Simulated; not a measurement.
Rock-salt LuN was calculated with r²SCAN+rVV10 (plane waves, PAW).

Numerical settings: plane-wave cutoff 500 eV, 14×14×14 k mesh, Fermi–Dirac smearing 0.05 eV, scalar-relativistic PAW data made under PBE.

Computed at the level's own relaxed cell.

### Question
Give the computed equilibrium volume per atom, lattice constant a and band gap.

### Answer

- equilibrium volume per atom: 13.16 Å³/atom
- lattice constant a: 4.722 Å
- band gap: 0.13 eV (under three smearing widths, so not firm)

Spin–orbit coupling is not included.

The computed numbers hold no vibrational or temperature effects.

Cost on a shared machine: around 30 core-seconds (rough).

The program is a code for electronic structure.
